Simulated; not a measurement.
The parent structure is Ag in the fcc (Cu type) structure (space group Fm-3m, No. 225; a = 4.001 Å; relaxed with 0.1 eV smearing).

Structures relaxed with LDA (PAW; 420 eV plane waves; no SOC).

Base:

Simulated powder pattern, Cu Kα1, λ = 1.54056 Å (kinematic, ideal powder, no thermal factors, no anomalous dispersion; the 10 strongest lines at most, above 2 %, up to 2θ = 90°):

```
2θ (°)  I/Imax (%)    hkl
------  ----------  -----
38.96          100  (111)
45.29           48  (200)
65.99           29  (220)
79.37           34  (311)
83.66           10  (222)
```

The change: an isotropic linear strain of −2.50 %; the atoms relax in the strained cell.

Problem. Predict the new powder pattern.

Solution. 
Simulated powder pattern, Cu Kα1, λ = 1.54056 Å (kinematic, ideal powder, no thermal factors, no anomalous dispersion; the 10 strongest lines at most, above 2 %, up to 2θ = 90°):

```
2θ (°)  d (Å)  I/Imax (%)    hkl
------  -----  ----------  -----
40.00   2.252         100  (111)
46.52   1.950          48  (200)
67.91   1.379          29  (220)
81.83   1.176          34  (311)
86.32   1.126          10  (222)
```

The indices refer to the base's conventional cell; one index is shown for lines that coincide.

Stability against distortions was not tested.
